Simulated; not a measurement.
Base system: CsPbCl$_{3}$ in the cubic perovskite structure (space group Pm-3m, No. 221).

```yaml
crystal:
  lattice:
    - [5.73565, 0.00000, 0.00000]
    - [0.00000, 5.73565, 0.00000]
    - [0.00000, 0.00000, 5.73565]
  atoms:
    - { symbol: Cs, position: [0.00000, 0.00000, 0.00000] }
    - { symbol: Pb, position: [0.50000, 0.50000, 0.50000] }
    - { symbol: Cl, position: [0.00000, 0.50000, 0.50000] }
    - { symbol: Cl, position: [0.50000, 0.50000, 0.00000] }
    - { symbol: Cl, position: [0.50000, 0.00000, 0.50000] }
```

Cartesian axes are those of the cell as printed.

The values are results of PBE (PAW, spin-orbit coupling left out), earlier PAW set, not measurements.

Base values:

| Quantity | Result |
|---|---|
| Shortest interatomic distance | 2.868 Å |
| Pressure | 0.00 GPa |
| Band gap | 2.22 eV |

One thing is altered: strain tensor (xx, yy, zz, yz, xz, xy) = (+0.72, +1.06, −2.50, +0.80, +1.23, −0.71) %, atoms relaxed at fixed cell.

Estimate the effect on the shortest interatomic distance, pressure and band gap.

The shortest interatomic distance falls by 0.0714 Å (2.868 Å → 2.796 Å); the pressure (mean of the normal stresses, compression positive) goes from zero to 0.23 GPa; the band gap drops by 0.16 eV to 2.06 eV.

Spin-orbit coupling, missing from the scalar runs, can matter with Pb. No phonon test of stability was made. Many cubic perovskites are stable only at high temperature; tilts and polar distortions were not tested. This is not the structure that CsPbCl3 has at room temperature and ambient pressure.
